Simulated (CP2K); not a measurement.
# A short convergence ladder for CsPbCl₃ (P4mm, 5 atoms in the cell)

```xyz
5
Lattice="5.6380 0.0000 0.0000 0.0000 5.6380 0.0000 0.0000 0.0000 5.6380" Properties=species:S:1:pos:R:3 pbc="T T T"
Cs     0.0000     0.0000     0.0500
Pb     2.8190     2.8190     2.8190
Cl     2.8190     0.0000     2.8190
Cl     0.0000     2.8190     2.8190
Cl     2.8190     2.8190     0.0000
```

Base method: PBE, GPW, DZVP-MOLOPT-SR-GTH basis, GTH-PBE potentials (GTH_POTENTIALS) in CP2K.

Base settings: CUTOFF = 500 Ry; REL_CUTOFF = 40 Ry; SMEAR/METHOD = FERMI_DIRAC; ELECTRONIC_TEMPERATURE = 580.23 K; KPOINTS/SCHEME = MACDONALD 2 2 2 0.25 0.25 0.25; XC_FUNCTIONAL = PBE; Cs/BASIS_SET = DZVP-MOLOPT-SR-GTH; Cs/POTENTIAL = GTH-PBE-q9; Pb/BASIS_SET = DZVP-MOLOPT-SR-GTH; Pb/POTENTIAL = GTH-PBE-q4.

**The width of Fermi-Dirac smearing**

The mesh stays at the base's, so the ladder's end is converged at best in this setting alone.

Only quantities that move along the ladder and can be compared are tabulated; the gap is left out on so coarse a mesh.

| ELECTRONIC_TEMPERATURE | free energy less the last step's (meV/atom) | pressure (GPa) |
|---|---|---|
| 11604.5 K | -273.52 | 3.57 |
| 5802.26 K | -25.35 | 2.38 |
| 2320.9 K | -0.38 | 2.48 |
| 1160.45 K | 0.00 | 2.49 |
| 232.09 K | 0.00 | 2.49 |

Widest ELECTRONIC_TEMPERATURE that holds the free energy within 5 meV/atom of the last step, with all finer ones: 2320.9 K; the step before is off by 25 meV/atom.

Widest ELECTRONIC_TEMPERATURE that holds the pressure within 0.2 GPa of the last step, with all finer ones: 5802.26 K; the step before is off by 1.1 GPa.

On the base run: the starting cell has typed, rounded lattice constants, without a prior relaxation at this level. Its lattice was rescaled by up to half a per cent. One atom was moved a little off its site on purpose. Values carry the incompleteness of an atom-centred basis.
